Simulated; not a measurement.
The starting structures come from a database of crystals and need not be the phases stable at ambient conditions.

 Where the default PAW files enter, the runs use the earlier of the program's two default sets.

Given:

```
GaP
1.0
    3.84172     0.00000     0.00000
    0.00000     6.33293     0.00000
    1.92086     0.00000     3.32703
Ga P
2 2
Cartesian
  3.84172   3.16615   2.21802
  1.92086   6.33261   1.10901
  3.84172   0.79827   2.21802
  1.92086   3.96473   1.10901
```

Space group of this cell: P6_3mc, wurtzite. The cell is taken as given.

Level of theory: r2SCAN (plane waves, PAW).

The current runs along the normal of the first two printed vectors; no spin-orbit coupling. Scaled by the factor s: both lengths across the current (ions clamped). Meshes 10×6×10 and 8×6 across the current in all rows.

| s | mean pressure (GPa) | slowest mid-gap decay constant κ (1/Å) |
|---|---|---|
| 0.98 | 4.0 | ? |
| 1.00 | 0.1 | 0.137 |
| 1.02 | -3.1 | 0.120 |

Take the slope of the slowest mid-gap decay constant κ against ln s from the two given rows, extrapolate to s = 0.98, and say what the run there gives.

Slope = (0.120 − 0.137) / ln 1.02 = -0.858 1/Å. The line gives 0.137 + (-0.858) × ln 0.98 = 0.154 1/Å. The run gives 0.140 1/Å, 0.014 1/Å under the line, 83 % of the predicted step.
